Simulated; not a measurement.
Step 1 of the relaxation of Cu on the Mg site in Cu2Mg (Fd-3m), charge 0: positions (Å) and forces (eV/Å). Level of theory: PBE, PAW (plane waves to 420 eV). 5×5×5 Γ-centred k-points, no spin polarisation. The relaxation began from host sites. No random moves were made, so the site's symmetry is held.

```
48
Lattice="0.0000 7.0427 7.0427 7.0427 0.0000 7.0427 7.0427 7.0427 0.0000" Properties=species:S:1:pos:R:3:forces:R:3 pbc="T T T"
Cu     3.5214     3.5214     3.5214    0.0000    0.0000    0.0000
Mg     5.2820     5.2820     5.2820   -0.2145   -0.2145   -0.2145
Cu     2.6410     0.8803     2.6410    0.0260    0.0999    0.0260
Cu     0.8803     0.8803     0.8803    0.0162    0.0162    0.0162
Cu     0.8803     2.6410     2.6410    0.0999    0.0260    0.0260
Cu     2.6410     2.6410     0.8803    0.0260    0.0260    0.0999
Mg     7.0427     7.0427     3.5214    0.0000    0.0000    0.0055
Mg     8.8034     8.8034     5.2820    0.2145    0.2145   -0.2145
Cu     6.1624     4.4017     2.6410   -0.0999   -0.0260    0.0260
Cu     4.4017     4.4017     0.8803   -0.0260   -0.0260    0.0999
Cu     4.4017     6.1624     2.6410   -0.0260   -0.0999    0.0260
Cu     6.1624     6.1624     0.8803   -0.0162   -0.0162    0.0162
Mg     7.0427     3.5214     7.0427    0.0000    0.0055    0.0000
Mg     8.8034     5.2820     8.8034    0.2145   -0.2145    0.2145
Cu     6.1624     0.8803     6.1624   -0.0162    0.0162   -0.0162
Cu     4.4017     0.8803     4.4017   -0.0260    0.0999   -0.0260
Cu     4.4017     2.6410     6.1624   -0.0260    0.0260   -0.0999
Cu     6.1624     2.6410     4.4017   -0.0999    0.0260   -0.0260
Mg    10.5641     7.0427     7.0427   -0.0055    0.0000    0.0000
Mg    12.3248     8.8034     8.8034    0.0007   -0.0007   -0.0007
Cu     9.6837     4.4017     6.1624    0.0060   -0.0060    0.0109
Cu     7.9231     4.4017     4.4017   -0.0109   -0.0060   -0.0060
Cu     7.9231     6.1624     6.1624    0.0037   -0.0037   -0.0037
Cu     9.6837     6.1624     4.4017    0.0060    0.0109   -0.0060
Mg     3.5214     7.0427     7.0427    0.0055    0.0000    0.0000
Mg     5.2820     8.8034     8.8034   -0.2145    0.2145    0.2145
Cu     2.6410     4.4017     6.1624    0.0260   -0.0260   -0.0999
Cu     0.8803     4.4017     4.4017    0.0999   -0.0260   -0.0260
Cu     0.8803     6.1624     6.1624    0.0162   -0.0162   -0.0162
Cu     2.6410     6.1624     4.4017    0.0260   -0.0999   -0.0260
Mg     7.0427    10.5641     7.0427    0.0000   -0.0055    0.0000
Mg     8.8034    12.3248     8.8034   -0.0007    0.0007   -0.0007
Cu     6.1624     7.9231     6.1624   -0.0037    0.0037   -0.0037
Cu     4.4017     7.9231     4.4017   -0.0060   -0.0109   -0.0060
Cu     4.4017     9.6837     6.1624   -0.0060    0.0060    0.0109
Cu     6.1624     9.6837     4.4017    0.0109    0.0060   -0.0060
Mg     7.0427     7.0427    10.5641    0.0000    0.0000   -0.0055
Mg     8.8034     8.8034    12.3248   -0.0007   -0.0007    0.0007
Cu     6.1624     4.4017     9.6837    0.0109   -0.0060    0.0060
Cu     4.4017     4.4017     7.9231   -0.0060   -0.0060   -0.0109
Cu     4.4017     6.1624     9.6837   -0.0060    0.0109    0.0060
Cu     6.1624     6.1624     7.9231   -0.0037   -0.0037    0.0037
Mg    10.5641    10.5641    10.5641    0.0000    0.0000    0.0000
Mg    12.3248    12.3248    12.3248    0.0007    0.0007    0.0007
Cu     9.6837     7.9231     9.6837    0.0060   -0.0109    0.0060
Cu     7.9231     7.9231     7.9231    0.0037    0.0037    0.0037
Cu     7.9231     9.6837     9.6837   -0.0109    0.0060    0.0060
Cu     9.6837     9.6837     7.9231    0.0060    0.0060   -0.0109
```

The cell's energy here lies 0.11 eV above the relaxed end, reached after 3 steps.
